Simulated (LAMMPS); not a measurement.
One boundary with several potentials: a twist boundary about [110] in SiC (zinc blende), boundary plane (110), in-plane axes [1-11] of one grain along [-111] of the other, Σ3.

The levels:
- MEAM SiC.meam: classical force field (static), pair style meam, file SiC.meam (LAMMPS)
- SiC.edip: classical force field (static), pair style edip/multi, file SiC.edip (LAMMPS)
- SiC.gw: classical force field (static), pair style gw, file SiC.gw (LAMMPS)
- SiC.vashishta: classical force field (static), pair style vashishta, file SiC.vashishta (LAMMPS); P. Vashishta, R. K. Kalia, A. Nakano, and J. P. Rino. J. Appl. Phys. 101, 103515 (2007).
- SiCGe.tersoff-Si(D)-C: classical force field (static), pair style tersoff, file SiCGe.tersoff (SiCGe.tersoff-Si(D)-C) (LAMMPS); Tersoff, Phys Rev B, 39, 5566 (1989)
- SiC_1994.tersoff: classical force field (static), pair style tersoff, file SiC_1994.tersoff (LAMMPS); Tersoff, Phys Rev B, 49, 16349 (1994)
- SiC_Erhart-Albe.tersoff: classical force field (static), pair style tersoff, file SiC_Erhart-Albe.tersoff (LAMMPS); Erhart and Albe, Phys Rev B, 71, 035211 (2005)

| potential | energy | excess volume | lattice constant |
|---|---|---|---|
| SiC.edip | 2.42 J/m² | 0.64 Å | 4.362 Å |
| MEAM SiC.meam | 3.53 J/m² | 0.34 Å | 4.360 Å |
| SiC.gw | 1.71 J/m² | 0.15 Å | 4.360 Å |
| SiCGe.tersoff-Si(D)-C | 3.27 J/m² | 0.54 Å | 4.321 Å |
| SiC_1994.tersoff | 4.68 J/m² | 0.50 Å | 4.280 Å |
| SiC_Erhart-Albe.tersoff | 3.57 J/m² | 1.48 Å | 4.359 Å |
| SiC.vashishta | 3.10 J/m² | 0.91 Å | 4.358 Å |

Caution (rows SiC.edip; SiC.gw; SiC_Erhart-Albe.tersoff): the lowest energy was reached by under three starts, so a lower structure may have been missed.

Caution: in zinc blende a boundary also has a polarity, which the axes of the two grains fix.
